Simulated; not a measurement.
AlHO2: pressure series

Take AlHO2 (space group Cmc2_1, No. 36; a = 2.869 Å, b = 11.883 Å, c = 3.715 Å; layered, stacked along the Cartesian x axis) as the base.

Cell and atoms are relaxed at each pressure.

Levels (PAW): PBEsol (420 eV, no spin-orbit coupling); HSE06 (420 eV, scalar-relativistic without spin-orbit coupling).

| pressure (GPa) | band gap, PBEsol (eV) | band gap, HSE06 (eV) |
|---|---|---|
| -2 | 5.25 | 7.15 |
| 0 | 5.40 | 7.32 |
| 0.3 | ? | ? |
| 0.7 | 5.45 | 7.38 |
| 3 | 5.61 | 7.55 |
| 5 | 5.75 | 7.69 |
| 10 | 6.05 | 8.03 |

Task: Fit E_g = E₀ + αP + βP² to the rows shown and predict the withheld row.

Result: Least squares on the printed values gives 

- PBEsol: E₀ = 5.40 eV, α = 73.6 meV/GPa, β = -0.85 meV/GPa² (largest residual 0.00 eV); this predicts 5.42 eV, and the run gives 5.43 eV, in agreement
- HSE06: E₀ = 7.32 eV, α = 80.1 meV/GPa, β = -0.90 meV/GPa² (largest residual 0.01 eV); this predicts 7.34 eV, and the run gives 7.34 eV, in agreement.

Single points use the geometry relaxed with PBEsol. The hybrid gap comes from the SCF mesh plus the semilocal run's edge points and a few special points and is an upper bound. Load acts through the strain it causes; cell and atoms are relaxed under it. Stability against distortions was not tested. Competing high-pressure phases were not computed. No dispersion term is included in the PBEsol runs.
